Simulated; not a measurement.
The parent structure is GaN in the zinc blende structure (space group F-43m, No. 216; a = 4.549 Å). Axes: x, y, z lie along the cube axes.

All numbers come from plane-wave PAW DFT at the PBE level (unnamed code 420 eV), spin-orbit coupling left out, earlier PAW set.

Free-standing slabs (2 atom(s) a layer) normal to [110] with 15 Å of vacuum; in-plane cell held at bulk.

One change was made to it. Results:

```csv
quantity,base,after
smallest direct gap,1.54 eV,1.52 eV
band gap,1.54 eV,1.41 eV
gap character,–,"indirect, Γ–Z (40 % along) → Γ"
```

Q: Name the change that was made.
(A) 5 layers
(B) 6 layers
(C) 3 layers
(D) 2 layers

A: A, 5 layers. For comparison, the band gap in the other runs: 6 layers gives 1.46 eV; 3 layers gives 1.21 eV; 2 layers gives 2.18 eV.

Stability against distortions was not tested. This is not the structure that GaN has at room temperature and ambient pressure. Labels are those of the standard path for the cell's own space group.
